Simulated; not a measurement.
**A computed series for BaTiO3: response to strain**

Take BaTiO$_{3}$ (space group P4mm, No. 99; a = 3.985 Å, c = 4.204 Å) as the base. Axes: x, y, z lie along a, b, c of the conventional cell.

Strains are applied to the cell and any free atomic positions relax; under biaxial strain the out-of-plane vector relaxes too; under stress the whole cell relaxes.

Calculations: plane-wave PAW DFT at the PBE level (unnamed code 420 eV), no spin-orbit coupling, earlier PAW set.

Notes on the quantities. energy relative to the base: free energy F.

```json
[
 {"case": "base", "energy relative to the base": "0 meV/atom", "smallest direct gap": "2.39 eV", "band gap": "1.85 eV"},
 {"case": "biaxial strain −2.04 %, plane normal [001], relaxed out of plane", "energy relative to the base": "+7.5 meV/atom", "smallest direct gap": "2.61 eV", "band gap": "1.90 eV"},
 {"case": "biaxial strain −1.40 %, plane normal [001], relaxed out of plane", "energy relative to the base": "+3.6 meV/atom", "smallest direct gap": "2.54 eV", "band gap": "1.88 eV"},
 {"case": "biaxial strain −1.04 %, plane normal [001], relaxed out of plane", "energy relative to the base": "+2.0 meV/atom", "smallest direct gap": "2.50 eV", "band gap": "1.87 eV"},
 {"case": "isotropic strain −3.56 %", "energy relative to the base": "+69 meV/atom", "smallest direct gap": "2.36 eV", "band gap": "1.99 eV"},
 {"case": "isotropic strain −2.90 %", "energy relative to the base": "+45 meV/atom", "smallest direct gap": "2.39 eV", "band gap": "1.96 eV"},
 {"case": "tensor shear ε_yz = −2.49 %", "energy relative to the base": "+6.9 meV/atom", "smallest direct gap": "2.70 eV", "band gap": "2.13 eV"},
 {"case": "uniaxial stress, 8 GPa compression along z", "energy relative to the base": "+20 meV/atom", "smallest direct gap": "1.87 eV", "band gap": "1.75 eV"}
]
```

Stability under load was not tested beyond the relaxation. All final runs are without spin polarisation.
